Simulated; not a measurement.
# NaMgF3, pressure series

The parent structure is NaMgF3 in the cubic perovskite structure (space group Pm-3m, No. 221; a = 3.955 Å; a cell from a computed database, its experimental status unchecked).

Cell and atoms are relaxed at each pressure.

Levels (PAW): PBE (420 eV, no spin-orbit coupling); r2SCAN (500 eV, no SOC).

The base cell above is that of PBE; each level relaxes its own structures.

```csv
case,"volume per atom, PBE","volume per atom, r2SCAN"
pressure −2 GPa,12.76 Å³,12.07 Å³
pressure −1 GPa,12.56 Å³,11.90 Å³
pressure 3 GPa,11.89 Å³,11.34 Å³
pressure 7 GPa,11.38 Å³,10.90 Å³
pressure 15 GPa,10.60 Å³,10.21 Å³
pressure 30 GPa,9.62 Å³,9.34 Å³
pressure 50 GPa,8.78 Å³,8.56 Å³
pressure 75 GPa,8.06 Å³,7.89 Å³
pressure 100 GPa,7.54 Å³,7.41 Å³
```

PBE lies above r2SCAN in every row, by 0.14 Å³ to 0.69 Å³. They put the cases in the same order.

Load acts through the strain it causes; cell and atoms are relaxed under it. No phonon test of stability was made. No other phases were tried under pressure. Many cubic perovskites are stable only at high temperature; tilts and polar distortions were not tested.
